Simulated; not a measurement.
Start from RuSi (space group P2_13, No. 198; a = 4.736 Å). Axes: x, y, z lie along the cube axes.

Computed with PBE (PAW, without spin-orbit coupling).

Modification: compressive biaxial strain of 1.97 % in the plane normal to [111], as in epitaxy on a mismatched substrate; the out-of-plane cell vector and the atoms relax.

Problem. What happens to the ratio −ε⊥/ε∥?

Solution. The ratio −ε⊥/ε∥ is 0.66.

Whether these cells are dynamically stable was not tested.
